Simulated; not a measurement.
A computed series for Mg: response to strain

The reference is Mg in the hcp (Mg type) structure (space group P6_3/mmc, No. 194; a = 3.1751 Å, c = 5.1628 Å; relaxed with 0.1 eV smearing). Axes: x lies along a and z along c of the hexagonal cell.

Strains are applied to the cell and any free atomic positions relax; under biaxial strain the out-of-plane vector relaxes too.

Calculations: PBEsol/PAW, spin-orbit coupling left out.

Candidates:
(a) biaxial strain +2.00 %, plane normal [001], relaxed out of plane
(b) biaxial strain −1.00 %, plane normal [001], relaxed out of plane
(c) biaxial strain −2.00 %, plane normal [001], relaxed out of plane
(d) biaxial strain −1.50 %, plane normal [001], relaxed out of plane
(e) biaxial strain +1.50 %, plane normal [001], relaxed out of plane

Problem. Order them by out-of-plane strain, highest first.

Solution. (c) biaxial strain −2.00 %, plane normal [001], relaxed out of plane (+1.07 %), (d) biaxial strain −1.50 %, plane normal [001], relaxed out of plane (+0.81 %), (b) biaxial strain −1.00 %, plane normal [001], relaxed out of plane (+0.55 %), (e) biaxial strain +1.50 %, plane normal [001], relaxed out of plane (-0.92 %), (a) biaxial strain +2.00 %, plane normal [001], relaxed out of plane (-1.24 %)

No phonon test of stability was made.
